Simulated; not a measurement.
InAs: response to strain

The parent structure is InAs in the zinc blende structure (space group F-43m, No. 216; a = 6.186 Å). Axes: x, y, z lie along the cube axes.

Strains are applied to the cell and any free atomic positions relax; under biaxial strain the out-of-plane vector relaxes too.

All numbers come from PBE/PAW, scalar-relativistic without spin-orbit coupling.

Candidates:
(a) biaxial strain +0.42 %, plane normal [111], relaxed out of plane
(b) biaxial strain −2.50 %, plane normal [111], relaxed out of plane
(c) biaxial strain +1.67 %, plane normal [111], relaxed out of plane

Notes on the quantities. energy relative to the base: free energy F.

### Question
Order them by energy relative to the base, highest first.

### Answer
(b) biaxial strain −2.50 %, plane normal [111], relaxed out of plane (+13 meV/atom), (c) biaxial strain +1.67 %, plane normal [111], relaxed out of plane (+5.1 meV/atom), (a) biaxial strain +0.42 %, plane normal [111], relaxed out of plane (+0.3 meV/atom)

Whether these cells are dynamically stable was not tested. The final runs are not spin-polarised.
